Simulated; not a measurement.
Li2Se: stress against strain

Li2Se (antifluorite, Fm-3m, 18.057 Å³/atom at rest, cube axes along x, y and z) under a strain ε along a cube axis (axis z), the other axes held. PBE in a plane-wave DFT program (PAW, default set), 420 eV, 10×10×10 Γ-centred mesh, Fermi-Dirac smearing 0.05 eV; ions are relaxed within the symmetry of each cell. Stress is positive for a compressed cell.

Here s stands for strain and y for stress zz.

```
strain (%)  stress zz (GPa)
----------  ---------------
-1.50                  1.02
-1.00                  0.68
-0.50                  0.34
0.00                   0.00
0.50                  -0.33
1.00                  -0.66
1.50                  -0.98
3.00                      ?
```

Question: Fit y against s with a straight line, and predict the withheld value at s = 3.00.

Answer: Means: s 0, y 0.010. About the means, the sum of products is -4.6750 and the sum of squares of s is 7.0000; the slope is their ratio. Least squares gives y = 0.010 - 0.6679·s. Residuals (row less fit): 0.008, 0.002, -0.004, -0.010, -0.006, -0.002, 0.012; standard error 0.009 (degrees of freedom: 5). The slope gives the elastic constant C11 = 67 ± 0.3 GPa. At the withheld row, y = 0.010 - 0.6679 × 3.0 = -1.994 GPa. The calculation gives -1.92 GPa, 0.074 GPa above the prediction (2.5 % of the range of y, the withheld value included). The row lies outside the fitted rows, so this is an extrapolation. From the scatter of the fitted rows alone, a prediction at this place has a standard error of 0.013 GPa, so the miss is several times that.

One order more, fitted to all 13 runs of the series, follows each within 0.01, so the miss is the next term of a smooth law. Rows are the converged runs of the series near zero and its far end; series whose fitted rows scatter by over a few per cent of the range, as at a crossing or softening among them, aren't shown in this form. Most that stay on the fit to the last digits aren't either.
